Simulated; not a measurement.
Start of a relaxation of (Si,Sn) alloy cell Sn7Si (a random 64-atom cell built as diamond, which had already collapsed into a disordered structure in the preparation), prepared with a machine-learned potential:

```yaml
crystal:
  lattice:
    - [12.38175, 0.21174, -0.09687]
    - [0.20972, 12.39725, -0.05686]
    - [-0.09425, -0.05978, 12.52867]
  atoms:
    - { symbol: Si, position: [0.46317, 0.98852, 0.03095] }
    - { symbol: Sn, position: [0.69522, 0.26964, 0.07567] }
    - { symbol: Sn, position: [0.67973, 0.98459, 0.12126] }
    - { symbol: Sn, position: [0.02919, 0.96591, 0.96089] }
    - { symbol: Sn, position: [0.25668, 0.33899, 0.06036] }
    - { symbol: Sn, position: [0.50034, 0.54105, 0.08106] }
    - { symbol: Sn, position: [0.87718, 0.78154, 0.93459] }
    - { symbol: Sn, position: [0.19285, 0.92710, 0.18137] }
    - { symbol: Sn, position: [0.48858, 0.31115, 0.34209] }
    - { symbol: Sn, position: [0.69999, 0.53143, 0.21742] }
    - { symbol: Sn, position: [0.46133, 0.99091, 0.54824] }
    - { symbol: Si, position: [0.80977, 0.25716, 0.51557] }
    - { symbol: Sn, position: [0.78665, 0.92657, 0.73524] }
    - { symbol: Sn, position: [0.03533, 0.48575, 0.84500] }
    - { symbol: Sn, position: [0.24585, 0.65253, 0.95945] }
    - { symbol: Sn, position: [0.00347, 0.40556, 0.26677] }
    - { symbol: Sn, position: [0.27742, 0.61088, 0.28561] }
    - { symbol: Sn, position: [0.53034, 0.79075, 0.33740] }
    - { symbol: Sn, position: [0.91745, 0.08016, 0.43232] }
    - { symbol: Sn, position: [0.14591, 0.17805, 0.43301] }
    - { symbol: Sn, position: [0.51284, 0.50017, 0.56757] }
    - { symbol: Sn, position: [0.71006, 0.82239, 0.51095] }
    - { symbol: Si, position: [0.27210, 0.92448, 0.78925] }
    - { symbol: Sn, position: [0.46728, 0.19030, 0.78730] }
    - { symbol: Sn, position: [0.74951, 0.33231, 0.73189] }
    - { symbol: Si, position: [0.00198, 0.80216, 0.23610] }
    - { symbol: Sn, position: [0.96234, 0.55043, 0.45616] }
    - { symbol: Sn, position: [0.30323, 0.73196, 0.57747] }
    - { symbol: Sn, position: [0.98271, 0.09709, 0.73803] }
    - { symbol: Sn, position: [0.23468, 0.33604, 0.75400] }
    - { symbol: Sn, position: [0.55994, 0.72737, 0.80900] }
    - { symbol: Sn, position: [0.01909, 0.71212, 0.72572] }
    - { symbol: Sn, position: [0.46113, 0.17983, 0.13166] }
    - { symbol: Sn, position: [0.88396, 0.45039, 0.05627] }
    - { symbol: Sn, position: [0.79849, 0.24549, 0.29394] }
    - { symbol: Sn, position: [0.10957, 0.18383, 0.17732] }
    - { symbol: Si, position: [0.37337, 0.43570, 0.20671] }
    - { symbol: Sn, position: [0.68602, 0.73893, 0.07082] }
    - { symbol: Sn, position: [0.92423, 0.99851, 0.18869] }
    - { symbol: Sn, position: [0.34819, 0.07123, 0.32529] }
    - { symbol: Sn, position: [0.71751, 0.44717, 0.44405] }
    - { symbol: Sn, position: [0.82318, 0.72621, 0.30895] }
    - { symbol: Sn, position: [0.65697, 0.14092, 0.59934] }
    - { symbol: Sn, position: [0.98046, 0.33917, 0.61806] }
    - { symbol: Sn, position: [0.81269, 0.15638, 0.90274] }
    - { symbol: Sn, position: [0.04428, 0.63851, 0.10372] }
    - { symbol: Sn, position: [0.40563, 0.79966, 0.10215] }
    - { symbol: Sn, position: [0.23453, 0.39692, 0.39075] }
    - { symbol: Si, position: [0.42582, 0.64290, 0.43365] }
    - { symbol: Sn, position: [0.61544, 0.03193, 0.35043] }
    - { symbol: Sn, position: [0.19055, 0.03924, 0.63065] }
    - { symbol: Sn, position: [0.40622, 0.27646, 0.57099] }
    - { symbol: Sn, position: [0.76104, 0.62010, 0.63141] }
    - { symbol: Sn, position: [0.97115, 0.88321, 0.56220] }
    - { symbol: Sn, position: [0.29322, 0.07626, 0.93272] }
    - { symbol: Sn, position: [0.55063, 0.38530, 0.89676] }
    - { symbol: Sn, position: [0.75697, 0.55839, 0.86067] }
    - { symbol: Sn, position: [0.14450, 0.81712, 0.39443] }
    - { symbol: Sn, position: [0.16160, 0.52910, 0.60672] }
    - { symbol: Si, position: [0.42343, 0.85185, 0.69944] }
    - { symbol: Sn, position: [0.04415, 0.25607, 0.94156] }
    - { symbol: Sn, position: [0.38601, 0.54246, 0.79070] }
    - { symbol: Sn, position: [0.59362, 0.98262, 0.86774] }
    - { symbol: Si, position: [0.14321, 0.81305, 0.86174] }
```

Level of theory: PBE (plane waves to 420 eV, PAW). Spin–orbit coupling is left out. Its k-point mesh 2×2×2 shifted by 0.5, 0.5, 0.5, Fermi–Dirac width 0.01 eV.

Held fixed: nothing of the cell; free forces relaxed under 0.03 eV/Å.

Task: What does it relax into, and how much energy is released?

Result: The energy falls by 5.778 eV, and the end has space group P1. It is a denser, disordered structure, no longer a diamond alloy, and only one local minimum among many.

```yaml
crystal:
  lattice:
    - [12.23430, 0.04713, 0.64792]
    - [0.04398, 12.09265, -0.08450]
    - [0.65906, -0.09944, 12.15576]
  atoms:
    - { symbol: Si, position: [0.46920, 0.98393, 0.04300] }
    - { symbol: Sn, position: [0.70546, 0.26820, 0.14117] }
    - { symbol: Sn, position: [0.68905, 0.99943, 0.08171] }
    - { symbol: Sn, position: [0.97423, 0.96946, 0.90359] }
    - { symbol: Sn, position: [0.30855, 0.45387, 0.10250] }
    - { symbol: Sn, position: [0.59002, 0.50552, 0.13439] }
    - { symbol: Sn, position: [0.84617, 0.76500, 0.02642] }
    - { symbol: Sn, position: [0.18227, 0.94684, 0.09045] }
    - { symbol: Sn, position: [0.51167, 0.27427, 0.34086] }
    - { symbol: Sn, position: [0.78558, 0.61677, 0.25029] }
    - { symbol: Sn, position: [0.41485, 0.01995, 0.50905] }
    - { symbol: Si, position: [0.79892, 0.25728, 0.48761] }
    - { symbol: Sn, position: [0.79747, 0.81552, 0.77323] }
    - { symbol: Sn, position: [0.97410, 0.41738, 0.80622] }
    - { symbol: Sn, position: [0.29315, 0.68221, 0.97242] }
    - { symbol: Sn, position: [0.06627, 0.42833, 0.25922] }
    - { symbol: Sn, position: [0.21396, 0.64023, 0.33131] }
    - { symbol: Sn, position: [0.59073, 0.76764, 0.30960] }
    - { symbol: Sn, position: [0.87199, 0.01589, 0.42970] }
    - { symbol: Sn, position: [0.12967, 0.15986, 0.37293] }
    - { symbol: Sn, position: [0.48338, 0.50671, 0.59001] }
    - { symbol: Sn, position: [0.67253, 0.83764, 0.53909] }
    - { symbol: Si, position: [0.28277, 0.94010, 0.75521] }
    - { symbol: Sn, position: [0.52708, 0.22813, 0.79742] }
    - { symbol: Sn, position: [0.74830, 0.35181, 0.70666] }
    - { symbol: Si, position: [0.04141, 0.80369, 0.24196] }
    - { symbol: Sn, position: [0.92492, 0.50720, 0.47349] }
    - { symbol: Sn, position: [0.30380, 0.76122, 0.54841] }
    - { symbol: Sn, position: [0.89281, 0.06094, 0.68121] }
    - { symbol: Sn, position: [0.19535, 0.27098, 0.78629] }
    - { symbol: Sn, position: [0.50256, 0.68272, 0.78810] }
    - { symbol: Sn, position: [0.03430, 0.67479, 0.83011] }
    - { symbol: Sn, position: [0.47142, 0.23137, 0.07278] }
    - { symbol: Sn, position: [0.88671, 0.44198, 0.06792] }
    - { symbol: Sn, position: [0.90868, 0.22950, 0.26462] }
    - { symbol: Sn, position: [0.19562, 0.21607, 0.11686] }
    - { symbol: Si, position: [0.40491, 0.47467, 0.29364] }
    - { symbol: Sn, position: [0.58422, 0.75444, 0.02101] }
    - { symbol: Sn, position: [0.92882, 0.98253, 0.16156] }
    - { symbol: Sn, position: [0.36375, 0.07203, 0.26632] }
    - { symbol: Sn, position: [0.68791, 0.43520, 0.41235] }
    - { symbol: Sn, position: [0.90730, 0.75453, 0.42699] }
    - { symbol: Sn, position: [0.64970, 0.10176, 0.58138] }
    - { symbol: Sn, position: [0.99683, 0.28204, 0.58316] }
    - { symbol: Sn, position: [0.75782, 0.17085, 0.89499] }
    - { symbol: Sn, position: [0.06399, 0.62829, 0.09546] }
    - { symbol: Sn, position: [0.37352, 0.81646, 0.18176] }
    - { symbol: Sn, position: [0.24016, 0.37784, 0.43806] }
    - { symbol: Si, position: [0.44230, 0.62949, 0.40975] }
    - { symbol: Sn, position: [0.63160, 0.01847, 0.33485] }
    - { symbol: Sn, position: [0.16436, 0.06723, 0.62634] }
    - { symbol: Sn, position: [0.39532, 0.26424, 0.59161] }
    - { symbol: Sn, position: [0.71986, 0.59898, 0.62927] }
    - { symbol: Sn, position: [0.03059, 0.83485, 0.61916] }
    - { symbol: Sn, position: [0.32783, 0.09549, 0.90498] }
    - { symbol: Sn, position: [0.50238, 0.45650, 0.91096] }
    - { symbol: Sn, position: [0.74662, 0.55760, 0.88696] }
    - { symbol: Sn, position: [0.17655, 0.90691, 0.38677] }
    - { symbol: Sn, position: [0.13499, 0.57182, 0.58486] }
    - { symbol: Si, position: [0.45591, 0.87125, 0.67421] }
    - { symbol: Sn, position: [0.00106, 0.21653, 0.96935] }
    - { symbol: Sn, position: [0.27297, 0.51517, 0.77394] }
    - { symbol: Sn, position: [0.58880, 0.96680, 0.82768] }
    - { symbol: Si, position: [0.16498, 0.84565, 0.88684] }
```
